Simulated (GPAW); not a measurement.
GPAW run on SrTiO₃ (Pm-3m, 5 atoms in the cell): self-consistent single point.

Method: revPBE+U, GPAW PAW datasets revPBE (gpaw-data 1.0.1) (plane waves; GPAW).

```yaml
crystal:
  lattice:
    - [3.99369, 0.00000, 0.00000]
    - [0.00000, 3.99369, 0.00000]
    - [0.00000, 0.00000, 3.99369]
  atoms:
    - { symbol: Sr, position: [0.00000, 0.00000, 0.00000] }
    - { symbol: Ti, position: [0.50000, 0.50000, 0.50000] }
    - { symbol: O, position: [0.50000, 0.00000, 0.50000] }
    - { symbol: O, position: [0.00000, 0.50000, 0.50000] }
    - { symbol: O, position: [0.50000, 0.50000, 0.00000] }
```

Reference input (self-consistent single point, DFT revPBE, plane waves, GPAW PAW datasets revPBE (gpaw-data 1.0.1)): mode = pw; ecut = 900 eV; xc = revPBE; kpts = 4 4 4; mesh shift (steps) = 0 0 0; occupations.name = methfessel-paxton; occupations.width = 0.02 eV; occupations.order = 0; nbands = -4; convergence.density = 1e-05 e/electron; convergence.energy = 1e-05 eV/electron; convergence.bands = -2. This run's input differs from it in these lines:

```diff
@@ -17,2 +17,3 @@
             xc='revPBE',
+            setups={'Ti': ':d,5.0'},
             kpts={'size': (4, 4, 4), 'gamma': True},
```

The program printed (abridged):

```
     iter     time        total  log10-change:
                         energy   eigst   dens
iter:   1 --:--:--   -41.320279   +0.61
iter:   2 --:--:--   -39.291613   -0.28  -0.93
iter:   3 --:--:--   -34.362726   +0.27  -0.99
iter:   4 --:--:--   -34.460057   -0.32  -1.34
iter:   5 --:--:--   -34.991357   -0.99  -1.43
   [... 6 lines left out ...]
iter:  12 --:--:--   -34.630718   -2.78  -2.38
iter:  13 --:--:--   -34.629935   -2.76  -2.76
iter:  14 --:--:--   -34.629407   -3.37  -3.18
iter:  15 --:--:--   -34.629466   -3.53  -3.07
iter:  16 --:--:--   -34.629464c  -3.93  -3.30
iter:  17 --:--:--   -34.629357c  -4.10  -3.46
   [... lines left out ...]
iter:  19 --:--:--   -34.629394c  -4.90  -3.64
iter:  20 --:--:--   -34.629390c  -5.16  -3.63
   [... 5 lines left out ...]
iter:  26 --:--:--   -34.629385c  -5.20  -4.02
iter:  27 --:--:--   -34.629381c  -6.12  -4.16
iter:  28 --:--:--   -34.629381c  -6.61  -4.56
iter:  29 --:--:--   -34.629381c  -7.17  -4.76
iter:  30 --:--:--   -34.629381c  -7.61c -4.75
iter:  31 --:--:--   -34.629381c  -7.27  -4.78
iter:  32 --:--:--   -34.629382c  -7.75c -4.74
iter:  33 --:--:--   -34.629382c  -7.30  -4.78
iter:  34 --:--:--   -34.629382c  -7.27  -4.76
iter:  35 --:--:--   -34.629382c  -6.91  -4.79
iter:  36 --:--:--   -34.629382c  -7.78c -5.23c
Converged after 36 iterations.

Dipole moment: (-0.000009, -0.000009, -0.000009) |e|*Ang

Energy contributions relative to reference atoms: (reference = -115856.614496)

Kinetic:        +30.566283
Potential:      -36.024152
External:        +0.000000
XC:             -29.942214
Entropy (-ST):   +0.000000
Local:           +0.770702
SIC:             +0.000000
--------------------------
Free energy:    -34.629382
Extrapolated:   -34.629382

Showing only first 2 kpts
 Kpt  Band  Eigenvalues  Occupancy
  0    18      5.70192    2.00000
  0    19      5.70192    2.00000
  0    20      8.71325    0.00000
  0    21      8.71325    0.00000

  1    18      5.48686    2.00000
  1    19      5.48686    2.00000
  1    20      8.80206    0.00000
  1    21      9.61998    0.00000

Fermi level: 7.04684

Gap: 2.556 eV
Transition (v -> c):
   [... lines left out ...]
Direct gap: 3.011 eV
   [... lines left out ...]
Energy (eV): -34.629382

Forces in eV/Ang:
  0 Sr    0.00000    0.00000    0.00000
  1 Ti    0.00000   -0.00000    0.00000
  2 O    -0.00000    0.00000   -0.00000
  3 O    -0.00000    0.00000   -0.00000
  4 O    -0.00000   -0.00000    0.00000

Stress tensor:
     0.004103     0.000000     0.000000
     0.000000     0.004103     0.000000
     0.000000     0.000000     0.004103
Stress (GPa, Voigt): [0.6573 0.6573 0.6573 0.     0.     0.    ]
```

The run converged in 36 iterations. GPAW prints stress with tension positive. Against the reference run the gap on the mesh goes from 1.775 to 2.556 eV.

At such cutoffs GPAW's stress carries a finite-basis (Pulay) error, which enters relaxed cells too; its log prints stress with tension positive.

The starting cell comes from a database of computed structures (which also holds hypothetical and non-ambient phases and stackings), without a prior relaxation at this level. Its lattice was rescaled by a random factor within 2.5 % of one. Spin polarisation is off. The U value is a test value, and with U on an open shell several self-consistent states can exist.
